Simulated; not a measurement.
**How far PBE-D3(BJ) and PBEsol-D3(BJ) part for BaBrF, biaxial strain −0.27 %, plane normal [001], relaxed out of plane**

Base system: BaBrF in the PbFCl type structure (space group P4/nmm, No. 129; a = 4.4929 Å, c = 7.4951 Å; a model cell). Axes: x, y, z lie along a, b, c of the conventional cell.

(Cell as relaxed with PBE-D3(BJ).)

Levels (PAW): PBE-D3(BJ) (420 eV, no spin-orbit coupling); PBEsol-D3(BJ) (420 eV, spin-orbit coupling left out).

Each level relaxes its own structure.

```
base                 PBE-D3(BJ)  PBEsol-D3(BJ)
-------------------  ----------  -------------
volume per atom        25.22 Å³       23.62 Å³
lattice parameter a  8.490 bohr     8.333 bohr
band gap                4.81 eV        4.59 eV
```

It is then changed as follows: biaxial strain −0.27 %, plane normal [001], relaxed out of plane (Cartesian); in-plane vectors clamped, the third vector and the atoms free.

| quantity | PBE-D3(BJ) | PBEsol-D3(BJ) |
|---|---|---|
| valence-band top at Γ (three highest levels, from the VBM) | 0.00, 0.00, -0.07 eV | [?] |
| band gap | 4.80 eV | [?] |
| mean in-plane stress (compression positive) | +0.2 GPa | [?] |

Predict the PBEsol-D3(BJ) column.


- valence-band top at Γ (three highest levels, from the VBM), PBEsol-D3(BJ): 0.00, 0.00, -0.06 eV
- band gap, PBEsol-D3(BJ): 4.57 eV
- mean in-plane stress (compression positive), PBEsol-D3(BJ): +0.2 GPa

PBE-D3(BJ)'s band gap lies 0.221 eV above PBEsol-D3(BJ)'s; the two agree on the in-plane stress. Neither level is exact; PBEsol-D3(BJ) is the comparison here, not a measurement.

Stability against distortions was not tested.
